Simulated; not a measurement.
OH on the 1x1 (100) surface of bcc Nb, one in a 2x2 cell, energies for each (43.8 Å²). Energies are against H2O(g) − ½ H2(g), without zero-point or thermal terms; each row is named by its start. No converged result for: 1 more start.

The numbers are results of PBE (plane waves to 420 eV, PAW), not measurements.

Slab: 22 atoms, 6.2 Å thick at the start under the adsorbate (thin: gaps and levels are the slab's own); k 4x4x1, smearing 0.1 eV, dipole-corrected; 8 atoms held, the rest relaxed; each run with such symmetry as its start has; no spin, no spin-orbit, no U, no dispersion correction.

A negative adsorption energy means that the adsorbate is more stable on the surface than in its reference. Starts that drift may end in the same place. Heights count from the host atoms within 0.3 Å of the top one.

| starting site | E_ads (eV) | height (Å) | nearest host atom (Å) | bonded to | Δ work function (eV) | lateral drift (Å) |
|---|---|---|---|---|---|---|
| hollow Nb-Nb-Nb-Nb over Nb at depth 1.4 Å | ___ | ___ | Nb 2.16 | 2 Nb | -0.20 | 1.7 |
| bridge Nb-Nb (span 3.3 Å) | ___ | 1.64 | Nb 2.14 | 2 Nb | ___ | 0.0 |

Q: What belongs in the gaps?

A: 
- hollow Nb-Nb-Nb-Nb over Nb at depth 1.4 Å, E_ads (eV): -1.53
- hollow Nb-Nb-Nb-Nb over Nb at depth 1.4 Å, height (Å): 1.66
- bridge Nb-Nb (span 3.3 Å), E_ads (eV): -1.42
- bridge Nb-Nb (span 3.3 Å), Δ work function (eV): -0.75

Both starts end with O bridging two Nb atoms, but in different arrangements. The one that began on the bridge hardly moved sideways and stopped at the higher energy, so -1.42 eV isn't the lowest adsorption energy for OH bound to two Nb atoms here.
